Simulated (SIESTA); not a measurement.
SIESTA run on PtSe₂ (P1, 3 atoms in the cell): self-consistent single point.

Computed with VDW DRSLL, numerical atomic orbitals DZP, PseudoDojo PBE standard norm-conserving potentials (rewritten from UPF to PSML) (SIESTA).

```
PtSe2
1.0
    3.71731     0.00000     0.00000
   -1.85865     3.21929     0.00000
    0.00000     0.00000     5.82007
Pt Se
1 2
Cartesian
  0.00017   0.00133  -0.00439
  1.85915   1.05445   4.48399
 -0.00067   2.16351   1.34048
```

Reference input (self-consistent single point, DFT, GGA PBEsol, numerical atomic orbitals DZP, PseudoDojo PBEsol standard norm-conserving potentials (rewritten from UPF to PSML)): XC.functional = GGA; XC.authors = PBEsol; potentials = PseudoDojo PBEsol standard; PAO.BasisSize = DZP; PAO.EnergyShift = 0.005 Ry; MeshCutoff = 300 Ry; kgrid.MonkhorstPack = 7 7 4; OccupationFunction = FD; ElectronicTemperature = 10 K; MaxSCFIterations = 150; SCF.Mixer.Method = Pulay; SCF.Mixer.Weight = 0.1. This run's input differs from it in these lines:

```diff
@@ -1,2 +1,2 @@
-# files in the folder: Pt.psml Se.psml (PseudoDojo PBEsol standard)
+# files in the folder: Pt.psml Se.psml (PseudoDojo PBE standard)
 SystemName  PtSe2
@@ -23,4 +23,4 @@
 
-XC.functional                GGA
-XC.authors                   PBEsol
+XC.functional                VDW
+XC.authors                   DRSLL
 PAO.BasisSize                DZP
```

Output (repeated stretches shortened):

```
        iscf     Eharris(eV)        E_KS(eV)     FreeEng(eV)     dDmax    Ef(eV) dHmax(eV)
   scf:    1   -10132.922649   -10168.902716   -10168.902716  0.711524 -1.861655 23.594271
   scf:    2   -10187.236101   -10179.419650   -10179.419650  0.225333 -3.402910 12.477550
   scf:    3   -10183.833706   -10183.201335   -10183.201335  0.255652 -3.705596  1.135021
   scf:    4   -10183.100592   -10183.190590   -10183.190590  0.082375 -3.895657  1.377390
   scf:    5   -10183.266628   -10183.244501   -10183.244501  0.024113 -3.600962  0.172033
   [... 3 lines left out ...]
   scf:    9   -10183.246777   -10183.246500   -10183.246500  0.004884 -3.617933  0.003675
   scf:   10   -10183.246499   -10183.246500   -10183.246500  0.000155 -3.617222  0.003336
   scf:   11   -10183.246501   -10183.246500   -10183.246500  0.000112 -3.617470  0.000199
   scf:   12   -10183.246500   -10183.246500   -10183.246500  0.000008 -3.617437  0.000091
SCF Convergence by DM+H criterion
max |DM_out - DM_in|         :     0.0000076962
max |H_out - H_in|      (eV) :     0.0000910755
SCF cycle converged after 12 iterations

Using DM_out to compute the final energy and forces

siesta: E_KS(eV) =           -10183.2465

siesta: E_KS - E_eggbox =    -10183.2465

siesta: Atomic forces (eV/Ang):
     1   -0.004994   -0.040339    0.131039
     2   -0.003021    0.181032   -1.274893
     3    0.007503   -0.136271    1.143297
   Tot   -0.000512    0.004422   -0.000558
   Max    1.274893
   Res    0.577611    sqrt( Sum f_i^2 / 3N )
   Max    1.274893    constrained

Stress tensor Voigt[x,y,z,yz,xz,xy] (kbar):     -117.49     -103.39      -72.98       10.75       -0.34        0.85
(Free)E + p*V (eV/cell)   -10178.9883
Target enthalpy (eV/cell)   -10183.2465

   [... lines left out ...]
siesta: FreeEng =    -10183.246500
   [... lines left out ...]
siesta:    -0.073330    0.000528   -0.000215
siesta:     0.000528   -0.064533    0.006710
siesta:    -0.000215    0.006710   -0.045549

siesta: Cell volume =         69.649245 Ang**3

siesta: Pressure (static):
siesta:                Solid            Molecule  Units
siesta:           0.00066587          0.00088988  Ry/Bohr**3
siesta:           0.06113720          0.08170491  eV/Ang**3
siesta:          97.95258772        130.90570354  kBar
```

The run converged in 12 iterations. Against the reference run the pressure goes from 0.60 to 9.80 GPa, the largest force goes from 0.380 to 1.288 eV/Å and the gap on the mesh goes from 0.309 to 0.384 eV. The full log also holds: “xc_check: WARNING: Pseudopotential generated with GGA PBE functional”.

The starting cell comes from a database of computed structures (which also holds hypothetical and non-ambient phases and stackings), without a prior relaxation at this level. Its atoms were displaced at random from the sites of space group no. 164. Its layers lie further apart than in real bulk PtSe₂, which is a semimetal, so the gaps here belong to this stretched cell, and the 7 × 7 × 4 mesh can miss the band edges. Spin-orbit coupling is off. Values carry the incompleteness of an atom-centred basis. With a pressure of about 10 GPa the cell is away from its equilibrium volume at this level. Forces in this geometry exceed 1 eV/Å.
